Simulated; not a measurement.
Starting structure for the (100) surface of rock-salt TiN, W on all Ti sites of the second plane (bottom of the slab: a bare face, its two planes held).

```yaml
crystal:
  lattice:
    - [3.00301, 0.00000, 0.00000]
    - [0.00000, 3.00301, 0.00000]
    - [0.00000, 0.00000, 27.00000]
  atoms:
    - { symbol: N, position: [0.00000, 0.00000, 0.30294] }
    - { symbol: Ti, position: [0.50000, 0.50000, 0.30294] }
    - { symbol: N, position: [0.50000, 0.50000, 0.38159] }
    - { symbol: Ti, position: [0.00000, 0.00000, 0.38159] }
    - { symbol: N, position: [0.00000, 0.00000, 0.46023] }
    - { symbol: Ti, position: [0.50000, 0.50000, 0.46023] }
    - { symbol: N, position: [0.50000, 0.50000, 0.53888] }
    - { symbol: Ti, position: [0.00000, 0.00000, 0.53888] }
    - { symbol: N, position: [0.00000, 0.00000, 0.61797] }
    - { symbol: W, position: [0.50000, 0.50000, 0.61797] }
    - { symbol: N, position: [0.50000, 0.50000, 0.69706] }
    - { symbol: Ti, position: [0.00000, 0.00000, 0.69706] }
```

Calculation: PBE (plane waves to 420 eV, PAW).

Slab: 12 atoms, 10.6 Å thick at the start with caps and adatoms (thin: gaps and levels are the slab's own); k 12x12x1, smearing 0.1 eV, dipole-corrected; 4 atoms held, the rest relaxed; symmetry of the start imposed; no spin, no spin-orbit, no U. Held atoms (counted from 1): 1, 2, 3, 4.

Question: Which atoms move most when this structure relaxes, how far, and what energy is gained?

Answer: the energy falls by 0.25 eV. In PBE it lies 0.25 eV a 1x1 cell over the lowest computed structure of the same composition (W on all Ti sites of the top plane). Moves over a fifth of the largest (Å, atoms counted from 1):

```tsv
atom	Δx	Δy	Δz
N11	0.00	0.00	0.17
W10	0.00	0.00	0.10
Ti12	0.00	0.00	-0.08
Ti8	0.00	0.00	-0.05
```

Path of the relaxation:

```
step  E − E_final (eV)  largest force component (eV/Å)
----  ----------------  ------------------------------
1                0.255                           1.905
2                0.034                           0.722
3                0.009                           0.493
4                0.003                           0.117
5                0.002                           0.064
6                0.000                           0.028
7                0.000                           0.007
```
